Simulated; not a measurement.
**The (10-10) surface of hexagonal La2O3 in its 1x1 cell (cut with top plane La + O, bottom plane La + O), outermost plane spacing 1.14 Å in the ideal cut**

Calculation: r2SCAN, at the PBE geometry (plane waves to 500 eV, PAW).

Model: 20-atom slab, La8O12, 12.5 Å thick at the start, 7x4x1 mesh, Fermi-Dirac 0.025 eV, dipole correction, single point; on the structure that PBE left under its start's symmetry; no spin, no spin-orbit, no U.

The surface energy (mean of both faces) is 1.54 J/m². The ionisation potential (bulk valence edge below the top vacuum level) is 4.69 eV. The electron affinity (the ionisation potential less the bulk band gap) comes out as 0.45 eV and the cost is roughly 2.2 core-minutes.
